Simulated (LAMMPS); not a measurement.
Consider a free film of Si (diamond structure), 20 Å thick, normal along [111] of the conventional cell, 768 atoms, heated at 2.5e+12 K/s in molecular dynamics.

Computed with classical MD, pair style meam/spline, file Si_2.meam.spline, run in LAMMPS.

```csv
T (K),"share of atoms, solid-like share","share of atoms, share moved over 2 Å"
506.1,0.994,0.000
556.7,0.991,0.000
607.3,0.990,0.000
657.9,0.990,0.000
708.5,0.984,0.000
809.8,0.982,0.000
860.4,0.970,0.000
911.0,0.975,0.000
961.6,0.968,0.000
1012,0.944,0.000
1063,0.953,0.000
1113,0.938,0.000
1164,0.939,0.000
1215,0.929,0.000
1265,0.932,0.000
1366,0.884,0.000
1417,0.874,0.000
1468,0.869,0.003
1518,0.874,0.000
1569,0.837,0.000
1620,0.834,0.000
1670,0.795,0.001
1721,0.790,0.001
1771,0.795,0.001
1822,0.734,0.005
1923,0.556,0.132
1974,0.384,0.260
2024,0.018,0.983
2075,0.007,0.988
2126,0.005,0.991
```

Read from the full data:
- melting temperature on heating: about 2000 K (steps of 51 K)
- first temperature step at which 5 % of the atoms have moved over 2 Å: 1923 K
